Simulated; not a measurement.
The starting structures come from a database of crystals and need not be the phases stable at ambient conditions.

By PBEsol, the system below comes out a metal.

Data:

```yaml
crystal:
  lattice:
    - [3.16114, 0.00000, 0.00000]
    - [-1.58057, 2.73763, 0.00000]
    - [1.58057, 0.91254, 2.58106]
  atoms:
    - { symbol: Hf, position: [0.00000, 0.00000, 0.00000] }
```

Space group of this cell: Fm-3m, fcc (Cu type). The cell is taken as given; by PBEsol its mean pressure is -3.6 GPa.

Method: PBEsol (plane waves, PAW).

The current runs along the normal of the first two printed vectors; no spin-orbit coupling. Scaled by the factor s: all lengths (ions clamped). Meshes 26×26×26 and 36×36 across the current in all rows.

```tsv
s	mean pressure (GPa)	ballistic conductance per area (both spins) (× 10¹⁵ S/m²)
0.98	2.9	1.34
1.00	-3.6	1.26
1.02	-8.7	?
```

Task: Take the slope of the ballistic conductance per area (both spins) against ln s from the two given rows, extrapolate to s = 1.02, and say what the run there gives.

Result: Slope = (1.34 − 1.26) / ln 0.98 = -3.96 × 10¹⁵ S/m². The line gives 1.26 + (-3.96) × ln 1.02 = 1.18 × 10¹⁵ S/m². The run gives 1.16 × 10¹⁵ S/m², slightly under the line. The rows are rounded, so the slope is good to about one figure and the size of the miss is only rough.
